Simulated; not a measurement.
Start of a relaxation of SrTiO3/KNbO3 cubic perovskite (001) superlattice K4Nb3Sr4Ti5O24 on KNbO3, with like interfaces (KNbO3 held in this type, which need not be the stable form; untilted and non-polar, as the cell's symmetry holds it, where a distortion can lie lower):

```xyz
40
Lattice="4.0264 0.0000 0.0000 0.0000 4.0264 0.0000 0.0000 0.0000 31.3010" Properties=species:S:1:pos:R:3 pbc="T T T"
Sr     0.0000     0.0000     1.9121
O      2.0132     2.0132     1.9121
Ti     2.0132     2.0132     3.8241
O      2.0132     0.0000     3.8241
O      0.0000     2.0132     3.8241
Sr     0.0000     0.0000     5.7362
O      2.0132     2.0132     5.7362
Ti     2.0132     2.0132     7.6482
O      2.0132     0.0000     7.6482
O      0.0000     2.0132     7.6482
Sr     0.0000     0.0000     9.5603
O      2.0132     2.0132     9.5603
Ti     2.0132     2.0132    11.4724
O      2.0132     0.0000    11.4724
O      0.0000     2.0132    11.4724
Sr     0.0000     0.0000    13.3844
O      2.0132     2.0132    13.3844
Ti     2.0132     2.0132    15.2965
O      2.0132     0.0000    15.2965
O      0.0000     2.0132    15.2965
K      0.0000     0.0000    17.2591
O      2.0132     2.0132    17.2591
Nb     2.0132     2.0132    19.2723
O      2.0132     0.0000    19.2723
O      0.0000     2.0132    19.2723
K      0.0000     0.0000    21.2855
O      2.0132     2.0132    21.2855
Nb     2.0132     2.0132    23.2988
O      2.0132     0.0000    23.2988
O      0.0000     2.0132    23.2988
K      0.0000     0.0000    25.3120
O      2.0132     2.0132    25.3120
Nb     2.0132     2.0132    27.3252
O      2.0132     0.0000    27.3252
O      0.0000     2.0132    27.3252
K      0.0000     0.0000    29.3384
O      2.0132     2.0132    29.3384
Ti     2.0132     2.0132     0.0000
O      2.0132     0.0000     0.0000
O      0.0000     2.0132     0.0000
```

These are PBE (plane waves to 420 eV, PAW) values and carry that method's errors. No spin–orbit coupling; the runs are not spin-polarised. Its k-point mesh 9×9×1, Fermi–Dirac width 0.05 eV.

Held fixed: cell quantities a, b, angles; free forces relaxed under 0.02 eV/Å.

Task: What does it relax into, and how much energy is released?

Result: The energy falls by 0.308 eV, and the end has space group P4/mmm, which the start had and the run cannot lower.

```xyz
40
Lattice="4.0264 0.0000 0.0000 0.0000 4.0264 0.0000 0.0000 0.0000 31.5803" Properties=species:S:1:pos:R:3 pbc="T T T"
Sr     0.0000     0.0000     1.8124
O      2.0132     2.0132     1.9112
Ti     2.0132     2.0132     3.7980
O      2.0132     0.0000     3.8515
O      0.0000     2.0132     3.8515
Sr     0.0000     0.0000     5.7537
O      2.0132     2.0132     5.7829
Ti     2.0132     2.0132     7.7165
O      2.0132     0.0000     7.7165
O      0.0000     2.0132     7.7165
Sr     0.0000     0.0000     9.6792
O      2.0132     2.0132     9.6500
Ti     2.0132     2.0132    11.6350
O      2.0132     0.0000    11.5815
O      0.0000     2.0132    11.5815
Sr     0.0000     0.0000    13.6205
O      2.0132     2.0132    13.5217
Ti     2.0132     2.0132    15.5482
O      2.0132     0.0000    15.4020
O      0.0000     2.0132    15.4020
K      0.0000     0.0000    17.4390
O      2.0132     2.0132    17.4779
Nb     2.0132     2.0132    19.4700
O      2.0132     0.0000    19.4833
O      0.0000     2.0132    19.4833
K      0.0000     0.0000    21.4915
O      2.0132     2.0132    21.4966
Nb     2.0132     2.0132    23.5066
O      2.0132     0.0000    23.5066
O      0.0000     2.0132    23.5066
K      0.0000     0.0000    25.5217
O      2.0132     2.0132    25.5166
Nb     2.0132     2.0132    27.5432
O      2.0132     0.0000    27.5299
O      0.0000     2.0132    27.5299
K      0.0000     0.0000    29.5742
O      2.0132     2.0132    29.5353
Ti     2.0132     2.0132    -0.1153
O      2.0132     0.0000     0.0309
O      0.0000     2.0132     0.0309
```
